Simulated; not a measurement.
# How far PBE and r2SCAN part for ZnSe, uniaxial strain ε_yy = −1.76 %

The reference is ZnSe in the zinc blende structure (space group F-43m, No. 216; a = 5.733 Å). Axes: x, y, z lie along the cube axes.

(Cell as relaxed with PBE.)

Levels (PAW, earlier PAW set): PBE (420 eV, no SOC); r2SCAN (500 eV, no SOC).

Each level relaxes its own structure.

```csv
base,PBE,r2SCAN
volume per atom,23.55 Å³,22.74 Å³
lattice parameter a,5.733 Å,5.666 Å
band gap,1.15 eV,1.86 eV
```

Now apply this change: uniaxial strain ε_yy = −1.76 %, all other strain components held at zero, atoms relaxed at fixed cell.

```tsv
quantity	PBE	r2SCAN
valley order (the lowest conduction-band minima on the path, energy above the VBM, named in the base's zone)	Γ 1.18 eV; L along [1-11] 2.47 eV	Γ 1.89 eV; L along [1-11] 3.04 eV; X along [010] 3.20 eV; X along [001] 3.29 eV
hole mass	0.096 mₑ along y, 0.61 mₑ across (at Γ)	0.14 mₑ along y, 0.58 mₑ across (at Γ)
stress (xx, yy, zz, yz, xz, xy; compression positive)	(0.84, 1.43, 0.84, 0.00, 0.00, 0.00) GPa	(0.98, 1.61, 0.98, 0.00, 0.00, 0.00) GPa
```

Both levels put Γ lowest and L next. No X valleys are listed for PBE, so the order above L can't be compared. Neither level is exact; r2SCAN is the comparison here, not a measurement.

Effective masses come from finite differences of ±0.01 Å⁻¹. Whether these cells are dynamically stable was not tested.
